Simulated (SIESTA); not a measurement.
A self-consistent single point of the (110) slab of Fe (cut from a parent of space group no. 229; 3 atoms in the cell) with SIESTA.

Level of theory: GGA PBE, numerical atomic orbitals DZP, PseudoDojo PBE standard norm-conserving potentials (rewritten from UPF to PSML) run with SIESTA.

The change in words: vacuum of 3 angstrom (first run: 14 Å). Reference geometry:
```xyz
3
Lattice="2.4780 0.0000 0.0000 -3.3040 2.3363 0.0000 0.0000 0.0000 18.0466" Properties=species:S:1:pos:R:3 pbc="T T T"
Fe     0.0000     1.7522     7.0000
Fe     1.6520     0.5841     9.0233
Fe     0.0000     1.7522    11.0466
```
Moments meant for the start (each program seeds them in its own way; μB, in the order of the atoms Fe Fe Fe): 4.0 4.0 4.0.

Reference input (self-consistent single point, DFT, GGA PBE, numerical atomic orbitals DZP, PseudoDojo PBE standard norm-conserving potentials (rewritten from UPF to PSML)): XC.functional = GGA; XC.authors = PBE; potentials = PseudoDojo PBE standard; PAO.BasisSize = DZP; PAO.EnergyShift = 0.01 Ry; MeshCutoff = 300 Ry; kgrid.MonkhorstPack = 10 10 1; OccupationFunction = MP; OccupationMPOrder = 0; ElectronicTemperature = 0.1 eV; Spin = polarized; DM.InitSpin = [1 +4.00, 2 +4.00, 3 +4.00]. This run's input differs from it in these lines:

```diff
@@ -13,3 +13,3 @@
     -1.333333737    0.942809144    0.000000000
-     0.000000000    0.000000000    7.282617767
+     0.000000000    0.000000000    2.843617688
 %endblock LatticeVectors
@@ -17,5 +17,5 @@
 %block AtomicCoordinatesAndAtomicSpecies
-    -0.000000750    1.752236250    7.000001174  1
-     1.652023750    0.584078750    9.023294500  1
-    -0.000000750    1.752236250   11.046587826  1
+    -0.000000750    1.752236250    1.499999928  1
+     1.652023750    0.584078750    3.523293500  1
+    -0.000000750    1.752236250    5.546587072  1
 %endblock AtomicCoordinatesAndAtomicSpecies
```

Output (repeated stretches shortened):

```
        iscf     Eharris(eV)        E_KS(eV)     FreeEng(eV)     dDmax    Ef(eV) dHmax(eV)
   scf:    1   -10191.254523   -10219.012283   -10219.019534  1.348447 -2.032898 12.632570
     spin moment: {S} , |S| = {        0.0        0.0    9.07063 }     9.07063
   scf:    2   -10226.875840   -10223.316448   -10223.326866  0.246064 -2.642419  9.364214
     spin moment: {S} , |S| = {        0.0        0.0    9.03153 }     9.03153
   scf:    3   -10227.962039   -10226.756510   -10226.766712  0.326698 -3.584447  4.225985
     spin moment: {S} , |S| = {        0.0        0.0    8.68950 }     8.68950
   [... lines left out ...]
     spin moment: {S} , |S| = {        0.0        0.0    8.08052 }     8.08052
   scf:   19   -10227.729551   -10227.729556   -10227.737771  0.000056 -4.138058  0.001526
     spin moment: {S} , |S| = {        0.0        0.0    8.08039 }     8.08039
   scf:   20   -10227.729552   -10227.729554   -10227.737771  0.000029 -4.138022  0.001103
     spin moment: {S} , |S| = {        0.0        0.0    8.08034 }     8.08034
   scf:   21   -10227.729550   -10227.729552   -10227.737771  0.000018 -4.138006  0.000849
     spin moment: {S} , |S| = {        0.0        0.0    8.08029 }     8.08029
SCF Convergence by DM+H criterion
max |DM_out - DM_in|         :     0.0000178429
max |H_out - H_in|      (eV) :     0.0008485898
SCF cycle converged after 21 iterations

Using DM_out to compute the final energy and forces

siesta: E_KS(eV) =           -10227.7296

siesta: E_KS - E_eggbox =    -10227.7296

siesta: Atomic forces (eV/Ang):
     1    0.000000    0.000000   -0.705326
     2   -0.000000   -0.000000    0.000002
     3   -0.000000    0.000000    0.705324
   Tot   -0.000000    0.000000   -0.000000
   Max    0.705326
   Res    0.332494    sqrt( Sum f_i^2 / 3N )
   Max    0.705326    constrained

Stress tensor Voigt[x,y,z,yz,xz,xy] (kbar):       82.62       92.12      143.47        0.00        0.00       14.00
(Free)E + p*V (eV/cell)   -10230.4385
Target enthalpy (eV/cell)   -10227.7378

   [... lines left out ...]
siesta: FreeEng =    -10227.737771
siesta: Cell volume =         40.796023 Ang**3
siesta:        -106.06596767       -143.42965615  kBar
   [... lines left out ...]
              0.162   0.422   0.329   0.466   0.304   0.576  -0.077  -0.058

             -0.072  -0.055  -0.094

mulliken: Qtot =       19.960

Mulliken Atomic Populations:
Atom #   charge [q] valence [e]      Sz [e]  Species
     1     0.100844   15.899156    2.817398  Fe
     2    -0.201691   16.201691    2.445494  Fe
     3     0.100847   15.899153    2.817400  Fe
 Total    -0.000000                8.080291
```

The run converged in 21 iterations. Against the reference run the free energy drops by 350 meV/atom, the largest force goes from 0.311 to 0.705 eV/Å and the size of the net moment moves little (2.68 to 2.69 μB/atom).

The starting cell has typed, rounded lattice constants, without a prior relaxation at this level. The slab is cut from that crystal, and its faces are unrelaxed. Its lattice was rescaled by up to half a per cent. The magnetic order is the one reached from the typed start; others were not searched systematically. Values carry the incompleteness of an atom-centred basis.

Cost on one core of a shared machine: roughly 90 s.
